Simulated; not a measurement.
# Point defect Mn_Cd in zinc-blende CdTe

Computed with PBE, PAW (plane waves to 420 eV). The supercell holds 64 host sites (2×2×2 repeats of a cell of 8 atoms), with a 2×2×2 shifted k-point sampling for the final energies. Site at the start: the Cd site. Charged cells carry a point-charge image correction with potential alignment at far atoms. Dielectric constants: PBE linear response of the host. Host gap at this level: 0.58 eV. A cell of this size leaves errors of a few tenths of an eV. Levels are measured in PBE's own, too narrow, gap. Spin–orbit coupling is left out, which matters for these heavy elements, and no Hubbard U is applied to the open shells. Each state is the lowest found from its start.

Charges with a result: +1, 0, −1. Others weren't obtained, and one of them could lie lower, also by skipping a charge.

| charge | moment (μB) | largest move off a lattice site (Å) | image correction with alignment (eV) | above the lowest spin state (eV) |
|---|---|---|---|---|
| +1† | 4.0 | 0.14 | 0.02 | 0.00 |
| 0 | 5.0 | 0.12 | 0.00 | 0.00 |
| 0 | 5.0 | 0.12 | 0.00 | 0.00 |
| −1† | 4.1 | 0.13 | 0.12 | 0.00 |
| −1† | not spin-polarised | 0.33 | 0.14 | 2.14 |

† Not settled in this cell, so no level is given: charge +1: a level filled in part, carriers not clearly localised, level within 0.1 eV of a band edge or past it; charge −1: carriers not clearly localised, level within 0.1 eV of a band edge or past it.

Starting moments that weren't kept: charge 0 began with 1 μB and ended with 5.0.
